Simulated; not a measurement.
## By hand: surface energy of the Cu(100) slab, the mean of its two faces

Subject: the surface energy of the Cu(100) slab, the mean of its two faces. Reaction: 9 Cu (fcc) → cell A.

A: a slab of Cu (fcc, Fm-3m) cut along (100), 9 atoms, square cell of 2.57 Å (6.6 Å²), symmetry P4/mmm, 14.4 Å thick under 16 Å of vacuum, in-plane vectors held at the crystal's; planes from bottom to top: Cu × 9; all atoms within 0.5 Å of the crystal's sites, so no reconstruction; spin state with PBE: run without spin.

The program with PAW potentials; structures come from PBE relaxations, nuclei static, no net charge. The program runs with its PAW set soft_1. Other levels take these structures. The lattices are those relaxed with PBE, so at other levels the solids can be strained, which adds to the spread. A dispersion term (D3(BJ), or D4 for r2SCAN) was computed beside these levels and is taken off wherever the name lacks it.

Total energies of the cells in eV, at zero smearing width. They compare only within one column; the weights balance every element.

```tsv
cell	atoms	weight	r2SCAN	PBE+D3(BJ)
A: Cu(100) slab	9	+1	-59679.75585	-59629.90264
Cu (fcc)	1	−9	-6631.24358	-6625.75993
```

r2SCAN: (-59679.75585) − 9 × (-6631.24358) = 1.4364 eV; dividing by 2 × 6.585 Å² and converting at 16.022 J/m² per eV/Å² gives 1.75 J/m².

PBE+D3(BJ): (-59629.90264) − 9 × (-6625.75993) = 1.9367 eV; dividing by 2 × 6.585 Å² and converting at 16.022 J/m² per eV/Å² gives 2.36 J/m².
